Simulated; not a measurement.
# Response to strain in HgS

Base system: HgS in the zinc blende structure (space group F-43m, No. 216; a = 5.9918 Å). Axes: x, y, z lie along the cube axes.

Strains are applied to the cell and any free atomic positions relax; under biaxial strain the out-of-plane vector relaxes too.

All numbers come from an electronic-structure code, PBE, PAW, cutoff 420 eV, without spin-orbit coupling.

Candidates:
(a) biaxial strain −3.57 %, plane normal [110], relaxed out of plane
(b) isotropic strain +4.97 %
(c) isotropic strain +4.39 %

Notes on the quantities. energy relative to the base: free energy F.

### Question
Order them by energy relative to the base, lowest first.

### Answer
(a) biaxial strain −3.57 %, plane normal [110], relaxed out of plane (+17 meV/atom), (c) isotropic strain +4.39 % (+62 meV/atom), (b) isotropic strain +4.97 % (+78 meV/atom)

A case with no gap was solved on a k-mesh chosen for an insulator, which is coarse for it. No phonon test of stability was made. All final runs are without spin polarisation.
